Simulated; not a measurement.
Consider KI in the rock salt structure (space group Fm-3m, No. 225; a = 7.006 Å). Axes: x, y, z lie along the cube axes.

The values are results of DFT with PBEsol, PAW potentials and a 420 eV plane-wave cutoff, without spin-orbit coupling, not measurements.

Strains are applied to the cell and any free atomic positions relax; under biaxial strain the out-of-plane vector relaxes too.

One change was made to it. Results:

The pressure (mean of the normal stresses, compression positive) shrinks by 0.24 GPa (0.01 GPa → -0.23 GPa); the valley order (the lowest conduction-band minima on the path, energy above the VBM, named in the base's zone) goes from Γ 3.87 eV; X along ⟨100⟩ 4.79 eV to Γ 3.73 eV; X along [001] 4.73 eV; the energy goes up by 2.4 meV/atom.

Task: Which change produced these results?
A. biaxial strain −1.67 %, plane normal [111], relaxed out of plane
B. biaxial strain −1.25 %, plane normal [111], relaxed out of plane
C. biaxial strain +1.25 %, plane normal [111], relaxed out of plane
D. biaxial strain −0.83 %, plane normal [111], relaxed out of plane
E. biaxial strain +2.50 %, plane normal [111], relaxed out of plane

Result: E, biaxial strain +2.50 %, plane normal [111], relaxed out of plane. For comparison, the valley order in the other runs: biaxial strain −0.83 %, plane normal [111], relaxed out of plane gives Γ 3.87 eV; X along [010] 4.76 eV; biaxial strain −1.25 %, plane normal [111], relaxed out of plane gives Γ 3.87 eV; X along [010] 4.74 eV; biaxial strain +1.25 %, plane normal [111], relaxed out of plane gives Γ 3.80 eV; X along [001] 4.76 eV; biaxial strain −1.67 %, plane normal [111], relaxed out of plane gives Γ 3.86 eV; X along [010] 4.73 eV.

Spin-orbit coupling, missing from the scalar runs, can matter with I. The levels and masses belong to the bands next to the band gap. No phonon test of stability was made.
